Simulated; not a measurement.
ZnSe/CdS zinc blende (001) superlattice Cd6Zn6S5Se7 on Ge, with like interfaces (CdS held in this type, which need not be the stable form), space group P-4m2.

```yaml
crystal:
  lattice:
    - [4.07765, 0.00000, 0.00000]
    - [0.00000, 4.07765, 0.00000]
    - [0.00000, 0.00000, 35.82644]
  atoms:
    - { symbol: Zn, position: [0.00000, 0.00000, 0.04471] }
    - { symbol: Se, position: [0.50000, 0.00000, 0.08443] }
    - { symbol: Zn, position: [0.50000, 0.50000, 0.12416] }
    - { symbol: Se, position: [0.00000, 0.50000, 0.16390] }
    - { symbol: Zn, position: [0.00000, 0.00000, 0.20364] }
    - { symbol: Se, position: [0.50000, 0.00000, 0.24338] }
    - { symbol: Zn, position: [0.50000, 0.50000, 0.28312] }
    - { symbol: Se, position: [0.00000, 0.50000, 0.32285] }
    - { symbol: Zn, position: [0.00000, 0.00000, 0.36259] }
    - { symbol: Se, position: [0.50000, 0.00000, 0.40232] }
    - { symbol: Zn, position: [0.50000, 0.50000, 0.44204] }
    - { symbol: Se, position: [0.00000, 0.50000, 0.48148] }
    - { symbol: Cd, position: [0.00000, 0.00000, 0.52889] }
    - { symbol: S, position: [0.50000, 0.00000, 0.57183] }
    - { symbol: Cd, position: [0.50000, 0.50000, 0.61475] }
    - { symbol: S, position: [0.00000, 0.50000, 0.65763] }
    - { symbol: Cd, position: [0.00000, 0.00000, 0.70051] }
    - { symbol: S, position: [0.50000, 0.00000, 0.74338] }
    - { symbol: Cd, position: [0.50000, 0.50000, 0.78625] }
    - { symbol: S, position: [0.00000, 0.50000, 0.82912] }
    - { symbol: Cd, position: [0.00000, 0.00000, 0.87201] }
    - { symbol: S, position: [0.50000, 0.00000, 0.91493] }
    - { symbol: Cd, position: [0.50000, 0.50000, 0.95786] }
    - { symbol: Se, position: [0.00000, 0.50000, 0.00528] }
```

Calculation: PBE (plane waves to 420 eV, PAW). No spin–orbit coupling; PBE gaps are too small against experiment. Its k-point mesh 6×6×1, Fermi–Dirac width 0.01 eV.

Problem. List the levels next to the gap at Γ of this cell's own (folded) zone, from the top of the valence band (the table ends after a fixed count of bands, which can cut a degenerate set).

Solution. 
```json
[
 {"band": "v4", "E − E_v (eV)": "-0.191"},
 {"band": "v3", "E − E_v (eV)": "-0.191"},
 {"band": "v2", "E − E_v (eV)": "0.000"},
 {"band": "v1", "E − E_v (eV)": "0.000"},
 {"band": "c1", "E − E_v (eV)": "0.836"},
 {"band": "c2", "E − E_v (eV)": "1.544"},
 {"band": "c3", "E − E_v (eV)": "1.626"},
 {"band": "c4", "E − E_v (eV)": "2.611"}
]
```
